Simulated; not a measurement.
What uniaxial strain ε_xx = −1.20 % does to ZnS

Base system: ZnS in the wurtzite structure (space group P6_3mc, No. 186; a = 3.782 Å, c = 6.208 Å). Axes: x lies along a and z along c of the hexagonal cell.

Now apply this change: uniaxial strain ε_xx = −1.20 %, all other strain components held at zero; the atoms relax in the strained cell.

Level of theory: Kohn–Sham DFT with the PBEsol functional, run with PAW and 420 eV plane waves, no SOC. k-mesh 10×10×6 (Γ-centred); smearing 0.05 eV (Fermi–Dirac).

```tsv
quantity	base	changed	shift
space group	P6_3mc (No. 186)	Cmc2_1 (No. 36)	–
shortest interatomic distance	231.9 pm	230.8 pm	-1.1 pm
energy relative to the base (free energy F)	0 meV/atom	+1.1 meV/atom	+1.1 meV/atom
pressure (mean of the normal stresses, compression positive)	0.00 GPa	0.95 GPa	+0.95 GPa
band gap	2.15 eV	2.16 eV	+0.01 eV
gap character	direct at Γ	direct at Γ	–
electron mass	0.16 mₑ along c, 0.18 mₑ across (at Γ)	0.16 mₑ along z, 0.18 mₑ across (at Γ)	–
hole mass	–	0.18 mₑ along x, 1.6 mₑ across (at Γ)	–
valence-band top at Γ (three highest levels, from the VBM)	0.00, 0.00, -0.09 eV	0.00, -0.05, -0.15 eV	–
stress (xx, yy, zz, yz, xz, xy; compression positive)	–	(1.55, 0.74, 0.57, 0.00, 0.00, 0.00) GPa	–
```

Cost of the whole job for the changed cell (relaxation, final SCF and bands): very roughly 60 core-seconds.

Effective masses come from finite differences of ±0.01 Å⁻¹. No phonon test of stability was made. k-point labels follow each cell's own Brillouin zone.
